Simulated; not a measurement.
This concerns the energy of configuration A over configuration B. The value is E(A) − E(B).

Cell A: a slab of Al (fcc, Fm-3m) cut along (111), 92 atoms, hexagonal cell of 11.26 Å (109.9 Å²), symmetry P3m1, 12.7 Å thick under 16 Å of vacuum, in-plane vectors held at the crystal's; planes from bottom to top: Al16 × 5 | C6H6, its two faces unlike (dipole correction applied); added, foreign or displaced atoms, above the top plane: C6H6 with no bond to the solid, its nearest contact C···Al 3.50 Å; spin state with PBE: run without spin, k-point mesh 4×4×1.
```xyz
92
Lattice="11.2640 0.0000 0.0000 5.6320 9.7549 0.0000 0.0000 0.0000 29.1303" Properties=species:S:1:pos:R:3 pbc="T T T"
Al    11.2647     1.6254     7.9911
Al     2.8153     1.6254     7.9911
Al     5.6316     1.6248     7.9931
Al     8.4484     1.6248     7.9931
Al    12.6720     4.0646     7.9898
Al     4.2229     4.0647     7.9931
Al     7.0400     4.0645     7.9941
Al     9.8571     4.0647     7.9931
Al    14.0794     6.5036     7.9921
Al     5.6313     6.5041     7.9931
Al     8.4487     6.5041     7.9931
Al    11.2646     6.5036     7.9921
Al    15.4880     8.9420     7.9898
Al     7.0400     8.9428     7.9911
Al     9.8561     8.9420     7.9898
Al    12.6720     8.9413     7.9921
Al    -0.0002    -0.0001    10.3440
Al     2.8162    -0.0001    10.3440
Al     5.6312    -0.0012    10.3462
Al     8.4488    -0.0012    10.3462
Al     1.4080     2.4389    10.3440
Al     4.2229     2.4381    10.3467
Al     7.0400     2.4373    10.3469
Al     9.8571     2.4381    10.3467
Al     2.8146     4.8774    10.3462
Al     5.6308     4.8782    10.3469
Al     8.4492     4.8782    10.3469
Al    11.2654     4.8774    10.3462
Al     4.2234     7.3175    10.3462
Al     7.0400     7.3175    10.3467
Al     9.8566     7.3175    10.3462
Al    12.6720     7.3162    10.3459
Al     1.4080     0.8129    12.6575
Al     4.2234     0.8115    12.6613
Al     7.0400     0.8108    12.6598
Al     9.8566     0.8115    12.6613
Al     2.8145     3.2518    12.6613
Al     5.6305     3.2508    12.6567
Al     8.4495     3.2508    12.6567
Al    11.2656     3.2518    12.6613
Al     4.2222     5.6914    12.6598
Al     7.0400     5.6921    12.6567
Al     9.8578     5.6914    12.6598
Al    12.6720     5.6910    12.6625
Al     5.6311     8.1304    12.6613
Al     8.4489     8.1304    12.6613
Al    11.2646     8.1288    12.6625
Al    14.0794     8.1288    12.6625
Al    11.2641     1.6258    14.9763
Al     2.8159     1.6258    14.9763
Al     5.6330     1.6248    14.9693
Al     8.4471     1.6248    14.9693
Al    12.6720     4.0648    14.9792
Al     4.2236     4.0659    14.9693
Al     7.0400     4.0645    14.9619
Al     9.8564     4.0659    14.9693
Al    14.0805     6.5030    14.9807
Al     5.6306     6.5030    14.9693
Al     8.4494     6.5030    14.9693
Al    11.2635     6.5030    14.9807
Al    15.4878     8.9419    14.9792
Al     7.0400     8.9421    14.9763
Al     9.8562     8.9419    14.9792
Al    12.6720     8.9426    14.9807
Al    -0.0004    -0.0002    17.3319
Al     2.8164    -0.0002    17.3319
Al     5.6326     0.0031    17.3338
Al     8.4474     0.0031    17.3338
Al     1.4080     2.4391    17.3319
Al     4.2247     2.4391    17.3148
Al     7.0400     2.4417    17.3197
Al     9.8554     2.4391    17.3148
Al     2.8190     4.8765    17.3338
Al     5.6346     4.8760    17.3197
Al     8.4454     4.8760    17.3197
Al    11.2610     4.8765    17.3338
Al     4.2264     7.3141    17.3338
Al     7.0400     7.3154    17.3148
Al     9.8537     7.3141    17.3338
Al    12.6720     7.3162    17.3341
C      6.3408     5.2748    20.7273
C      7.7392     5.2748    20.7273
C      8.4377     4.0649    20.7273
C      7.7386     2.8539    20.7273
C      6.3415     2.8539    20.7273
C      5.6423     4.0649    20.7273
H      5.7957     6.2191    20.7150
H      8.2843     6.2191    20.7150
H      9.5280     4.0649    20.7150
H      8.2837     1.9097    20.7150
H      5.7963     1.9097    20.7150
H      4.5520     4.0649    20.7150
```

Cell B: a slab of Al (fcc, Fm-3m) cut along (111), 92 atoms, hexagonal cell of 11.26 Å (109.9 Å²), symmetry P3m1, 13.6 Å thick under 19 Å of vacuum, in-plane vectors held at the crystal's; planes from bottom to top: Al16 × 5 | C6H6, its two faces unlike (dipole correction applied); added, foreign or displaced atoms, above the top plane: C6H6 with no bond to the solid, its nearest contact C···Al 4.29 Å; spin state with PBE: run without spin, k-point mesh 4×4×1.
```
Al40C3H3
1.0
   11.26401     0.00000     0.00000
    5.63201     9.75492     0.00000
    0.00000     0.00000    32.08024
Al C H
80 6 6
Direct
  0.91667   0.16667   0.25760
  0.16667   0.16667   0.25760
  0.41667   0.16667   0.25760
  0.66666   0.16667   0.25760
  0.91666   0.41667   0.25759
  0.16667   0.41667   0.25760
  0.41667   0.41667   0.25761
  0.66666   0.41667   0.25760
  0.91667   0.66667   0.25759
  0.16667   0.66666   0.25760
  0.41667   0.66666   0.25760
  0.66667   0.66667   0.25759
  0.91666   0.91666   0.25759
  0.16667   0.91667   0.25760
  0.41667   0.91666   0.25759
  0.66667   0.91667   0.25759
  0.99999   0.99999   0.33095
  0.25002   0.99999   0.33095
  0.50000   0.00001   0.33094
  0.74999   0.00001   0.33094
  0.99999   0.25002   0.33095
  0.25002   0.25002   0.33096
  0.49999   0.25001   0.33097
  0.74997   0.25002   0.33096
  0.00001   0.50000   0.33094
  0.25001   0.49999   0.33097
  0.49999   0.49999   0.33097
  0.74999   0.50000   0.33094
  0.00001   0.74999   0.33094
  0.25002   0.74997   0.33096
  0.50000   0.74999   0.33094
  0.75000   0.75000   0.33093
  0.08333   0.08333   0.40316
  0.33337   0.08336   0.40318
  0.58331   0.08338   0.40319
  0.83328   0.08336   0.40318
  0.08336   0.33337   0.40318
  0.33336   0.33336   0.40323
  0.58328   0.33336   0.40323
  0.83328   0.33337   0.40318
  0.08338   0.58331   0.40319
  0.33336   0.58328   0.40323
  0.58331   0.58331   0.40319
  0.83333   0.58333   0.40315
  0.08336   0.83328   0.40318
  0.33337   0.83328   0.40318
  0.58333   0.83333   0.40315
  0.83333   0.83333   0.40315
  0.91657   0.16672   0.47540
  0.16672   0.16672   0.47540
  0.41671   0.16678   0.47551
  0.66651   0.16678   0.47551
  0.91665   0.41669   0.47540
  0.16678   0.41671   0.47551
  0.41667   0.41667   0.47563
  0.66651   0.41671   0.47551
  0.91672   0.66664   0.47540
  0.16678   0.66651   0.47551
  0.41671   0.66651   0.47551
  0.66664   0.66664   0.47540
  0.91665   0.91665   0.47540
  0.16672   0.91657   0.47540
  0.41669   0.91665   0.47540
  0.66664   0.91672   0.47540
  0.99999   0.99999   0.54872
  0.25002   0.99999   0.54872
  0.49999   0.00007   0.54880
  0.74994   0.00007   0.54880
  0.99999   0.25002   0.54872
  0.25006   0.25006   0.54891
  0.49994   0.25012   0.54928
  0.74987   0.25006   0.54891
  0.00007   0.49999   0.54880
  0.25012   0.49994   0.54928
  0.49994   0.49994   0.54928
  0.74994   0.49999   0.54880
  0.00007   0.74994   0.54880
  0.25006   0.74987   0.54891
  0.49999   0.74994   0.54880
  0.75000   0.75000   0.54870
  0.29269   0.54064   0.68056
  0.41667   0.54064   0.68056
  0.54064   0.41667   0.68056
  0.54064   0.29269   0.68056
  0.41667   0.29269   0.68056
  0.29269   0.41667   0.68056
  0.19595   0.63738   0.68073
  0.41667   0.63738   0.68073
  0.63738   0.41667   0.68073
  0.63738   0.19595   0.68073
  0.41667   0.19595   0.68073
  0.19595   0.41667   0.68073
```

Computed with an electronic-structure code (plane waves, PAW), its PAW set soft_1, cutoff 420 eV, 500 eV for r2SCAN. The structures were relaxed with PBE+D3(BJ) to a loose force threshold, within the held lattices; other levels are single points on them. Neutral cells; Fermi-Dirac smearing of at most 0.10 eV in the solids, energies taken to zero width. The lattices are those relaxed with PBE+D3(BJ), so at other levels the solids can be strained, which adds to the spread. Larger cells are relaxed from a start prepared with the learned potential CHGNet, on a coarser mesh till forces fall under 0.03 eV/Å, which some starts already meet. A dispersion term (D3(BJ), or D4 for r2SCAN) was computed beside these levels and is taken off wherever the name lacks it. No zero-point or thermal terms. Both cells hold benzene flat over the same hollow site in the same orientation, and differ mainly in its height. The force threshold is loose for so weakly held a molecule, so they are two heights in one shallow well, not two separate minima. Values are for these cell sizes. Cell A has symmetry P3m1 and got no random move, so less symmetric positions, which may lie lower, weren't tried. Cell B has symmetry P3m1 and got no random move, so less symmetric positions, which may lie lower, weren't tried.

### Question
Predict the value from r2SCAN+D4.

### Answer
-0.09 eV for A less B, so A lies lower.

### Question
List the value at the remaining levels and say how far they part.

### Answer
| Level | value (eV) | less r2SCAN+D4 |
|---|---|---|
| PBE | 0.10 | 0.19 |
| PBE+D3(BJ) | -0.17 | -0.08 |
| r2SCAN | 0.01 | 0.10 |

The levels span 0.27 eV, from PBE+D3(BJ) (-0.17) to PBE (0.10). They disagree on the sign.

The program is an electronic-structure code.
